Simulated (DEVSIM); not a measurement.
Structure: abrupt GaP p-n junction, at 350 K.

| layer (left to right) | material | thickness (μm) | Nd (cm⁻³) | Na (cm⁻³) | τn (s) | τp (s) |
|---|---|---|---|---|---|---|
| 1 | GaP | 0.190 | - | 4.1e18 | 2.2e-7 | 2.2e-7 |
| 2 | GaP | 90.0 | 1.5e17 | - | 2.2e-7 | 2.2e-7 |

Left contact: ohmic. Right contact: ohmic. Voltage is applied to the left contact. Recombination: SRH at mid-gap, radiative. Mobility is μmin + (μ − μmin)/(1 + (N/Nref)^α).

This is a model device: material constants are rounded textbook-type values typed into the input, and sizes, dopings and lifetimes were drawn at random. Values at 300 K; Nc and Nv go as T^1.5, mobilities as T to minus their exponent, the gap by Varshni's rule with the affinity fixed.

| parameter | GaP |
|---|---|
| gap (eV) | 2.26 |
| affinity (eV) | 3.8 |
| permittivity | 11.1 |
| Nc (cm⁻³) | 1.8e19 |
| Nv (cm⁻³) | 1.9e19 |
| μn (cm²/Vs) | 250 |
| μp (cm²/Vs) | 150 |
| μn,min | 10 |
| μp,min | 10 |
| Nref,n | 4.4e18 |
| Nref,p | 1e18 |
| αn | 0.8 |
| αp | 0.85 |
| T exponent of μn | 1.6 |
| T exponent of μp | 1.98 |
| B (cm³/s) | 1e-13 |
| Varshni α (eV/K) | 0.00058 |
| Varshni β (K) | 372 |

Model (solved in DEVSIM): 1D drift-diffusion, Boltzmann statistics, complete ionisation; no tunnelling, impact ionisation, image-force lowering or self-heating.

Question: Tabulate band edges, carrier densities and field at 2.05 V on the left contact.

Answer: Energies count from the Fermi level of the right contact; mesh points crowd at the junctions.

```tsv
x (μm)	Ec (eV)	Ev (eV)	n (cm⁻³)	p (cm⁻³)	field (V/cm)
0.000	0.136	-2.103	< 1e2	4.1e18	≈ 0
0.02706	0.136	-2.103	2.7e14	4.1e18	≈ 0
0.07661	0.136	-2.103	7.6e14	4.1e18	≈ 0
0.1390	0.136	-2.103	1.4e15	4.1e18	≈ 0
0.1857	0.131	-2.108	2.2e15	3.5e18	-24000
0.2103	0.009	-2.230	1.3e17	6.1e16	-14000
0.2661	-0.003	-2.243	1.9e17	4.0e16	-15
0.4673	-0.003	-2.242	1.9e17	3.9e16	15
0.8474	-0.002	-2.242	1.9e17	3.8e16	15
1.707	-0.001	-2.240	1.8e17	3.5e16	15
3.651	0.002	-2.237	1.8e17	2.9e16	16
10.65	0.013	-2.226	1.6e17	1.4e16	17
23.88	0.036	-2.204	1.5e17	3.8e15	17
51.97	0.085	-2.155	1.5e17	2.3e14	17
77.50	0.129	-2.110	1.5e17	1.6e13	17
84.59	0.142	-2.098	1.5e17	6.4e12	17
87.73	0.147	-2.092	1.5e17	2.9e12	17
89.11	0.149	-2.090	1.5e17	1.3e12	17
89.85	0.151	-2.088	1.5e17	4.2e11	17
90.05	0.151	-2.088	1.5e17	1.7e11	17
90.14	0.151	-2.088	1.5e17	5.9e10	17
90.19	0.151	-2.088	1.5e17	< 1e2	17
```
